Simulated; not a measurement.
Start from Lu in the hcp (Mg type) structure (space group P6_3/mmc, No. 194; a = 3.4432 Å, c = 5.3669 Å; relaxed with 0.1 eV smearing). Axes: x lies along a and z along c of the hexagonal cell.

Method: DFT with PBEsol, PAW potentials and a 420 eV plane-wave cutoff, without spin-orbit coupling.

Modification: the cell is stretched by 1.50 % along x with no lateral relaxation; the atoms relax in the strained cell.

Problem. Predict the stress tensor and what it implies for the stiffness.

Solution. Stress of the strained cell less that of the base (GPa, compression positive):
```
   -1.4     0.0     0.0
    0.0    -0.4     0.0
    0.0     0.0    -0.3
```

Then −Δσ_ii/ε with ε = 0.0150 gives secant stiffness values (nonlinear terms included at this strain): C11 ≈ 93 GPa, C12 ≈ 28 GPa and C13 ≈ 22 GPa.

No phonon test of stability was made.
